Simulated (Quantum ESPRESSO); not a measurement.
Quantum ESPRESSO is run on Al2ZnO4 (Fd-3m, 14 atoms in the cell), and the run fails. The aim is a self-consistent single point with DFT, PBE, plane waves, PSlibrary PAW (PBE) pseudopotentials.

Cell that was meant: a = 5.6964 Å, b = 5.6964 Å, c = 5.6964 Å, α = 60.00°, β = 60.00°, γ = 60.00°.

Part of the input:

```fortran
   calculation = 'scf'
   prefix = 'al2zno4'
   outdir = './tmp'
   pseudo_dir = './pp'
   tprnfor = .true.
   tstress = .true.
/
```

Output, abridged:

```
 %%%%%%%%%%%%%%%%%%%%%%%%%%%%%%%%%%%%%%%%%%%%%%%%%%%%%%%%%%%%%%%%%%%%%%%%%%%%%%
     Error in routine readpp (1):
     file ./pp/Al.pbe-n-kjpaw_psl.1.0.0.UPF not found
 %%%%%%%%%%%%%%%%%%%%%%%%%%%%%%%%%%%%%%%%%%%%%%%%%%%%%%%%%%%%%%%%%%%%%%%%%%%%%%

     stopping ...
```

Read the log: what does the program object to, and what is the fix?

The fault is a wrong folder for the potentials. The files are not in the folder that the input names. To fix it, correct the folder. The program stopped before any SCF iteration.

The sound input it was made from differs as follows (other fixes are possible):
```diff
-   pseudo_dir = './pp'
+   pseudo_dir = './'
```

With that input, the run converged in 13 iterations: free energy E − TS -13337.6501 eV; top of the valence band (on the code's own zero) 7.72 eV; gap on the k-point mesh 4.15 eV; pressure 8.93 GPa; largest force (vector length) 0.222 eV/Å (DFT, PBE, plane waves, PSlibrary PAW (PBE) pseudopotentials).

On the sound input: the starting cell comes from a database of computed structures (which also holds hypothetical and non-ambient phases and stackings), without a prior relaxation at this level. Its lattice was rescaled by a random factor within 2.5 % of one. With a pressure of about 9 GPa the cell is away from its equilibrium volume at this level.
